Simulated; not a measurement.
# NaI, response to strain

Consider NaI in the rock salt structure (space group Fm-3m, No. 225; a = 6.528 Å). Axes: x, y, z lie along the cube axes.

Strains are applied to the cell and any free atomic positions relax.

The values are results of PBE (plane waves to 420 eV, PAW, no SOC), not measurements.

Notes on the quantities. energy relative to the base: free energy F.

```json
[
 {"change": "base", "energy relative to the base": "0 meV/atom", "volume per atom": "34.78 Å³", "band gap": "3.58 eV"},
 {"change": "tensor shear ε_xy = +1.14 %", "energy relative to the base": "+0.4 meV/atom", "volume per atom": "34.77 Å³", "band gap": "3.53 eV"},
 {"change": "tensor shear ε_xy = +0.29 %", "energy relative to the base": "0.0 meV/atom", "volume per atom": "34.77 Å³", "band gap": "3.57 eV"},
 {"change": "tensor shear ε_xy = +0.86 %", "energy relative to the base": "+0.2 meV/atom", "volume per atom": "34.77 Å³", "band gap": "3.54 eV"},
 {"change": "tensor shear ε_xy = +1.71 %", "energy relative to the base": "+0.9 meV/atom", "volume per atom": "34.76 Å³", "band gap": "3.50 eV"},
 {"change": "tensor shear ε_xy = +2.00 %", "energy relative to the base": "+1.2 meV/atom", "volume per atom": "34.76 Å³", "band gap": "3.48 eV"},
 {"change": "tensor shear ε_xy = +0.57 %", "energy relative to the base": "+0.1 meV/atom", "volume per atom": "34.77 Å³", "band gap": "3.55 eV"},
 {"change": "tensor shear ε_xy = +1.43 %", "energy relative to the base": "+0.6 meV/atom", "volume per atom": "34.77 Å³", "band gap": "3.51 eV"}
]
```

With I present, leaving out spin-orbit coupling can change the band edges. Whether these cells are dynamically stable was not tested.

The program is a first-principles code.
